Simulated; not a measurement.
Take Hf in the hcp (Mg type) structure (space group P6_3/mmc, No. 194; a = 3.204 Å, c = 5.073 Å; relaxed with 0.1 eV smearing) as the base. Axes: x lies along a and z along c of the hexagonal cell.

All numbers come from PBE, PAW, 420 eV (no spin-orbit coupling).

Strains are applied to the cell and any free atomic positions relax.

One change was made to it. Results:

| quantity | base | after |
|---|---|---|
| shortest interatomic distance | 3.139 Å | 3.126 Å |
| largest internal atomic displacement | – | 0.012 Å |

Task: Which of these changes matches the shifts?
A. uniaxial strain ε_xx = +2.00 %
B. uniaxial strain ε_xx = −1.50 %
C. uniaxial strain ε_xx = −2.50 %
D. uniaxial strain ε_xx = +1.50 %

Result: B, uniaxial strain ε_xx = −1.50 %. For comparison, the shortest interatomic distance in the other runs: uniaxial strain ε_xx = +1.50 % gives 3.145 Å; uniaxial strain ε_xx = +2.00 % gives 3.148 Å; uniaxial strain ε_xx = −2.50 % gives 3.116 Å.

Stability against distortions was not tested. The final runs are not spin-polarised.
